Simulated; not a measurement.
LaCo2B2: response to strain

The reference is LaCo2B2 (space group I4/mmm, No. 139; a = 3.5579 Å, c = 10.1305 Å; non-magnetic). Axes: x, y, z lie along a, b, c of the conventional cell.

Strains are applied to the cell and any free atomic positions relax; under biaxial strain the out-of-plane vector relaxes too.

Method: PBEsol, PAW, 420 eV (no SOC).

Notes on the quantities. energy relative to the base: free energy F; pressure: mean of the normal stresses, compression positive.

```tsv
case	energy relative to the base	pressure	volume per atom
base	0 meV/atom	0.0 GPa	12.82 Å³
biaxial strain −1.84 %, plane normal [001], relaxed out of plane	+8.9 meV/atom	4.0 GPa	12.57 Å³
isotropic strain −1.47 %	+12 meV/atom	7.3 GPa	12.27 Å³
uniaxial strain ε_zz = +3.87 %	+11 meV/atom	-4.3 GPa	13.32 Å³
```

Without a gap, meshes like the base's 16×16×16 leave anisotropic stresses uncertain by several tenths of a GPa, and small strain energies with them. Whether these cells are dynamically stable was not tested. Seeded moments were not kept for the base. The final runs are not spin-polarised. An odd electron count without spin: LaCo2B2.
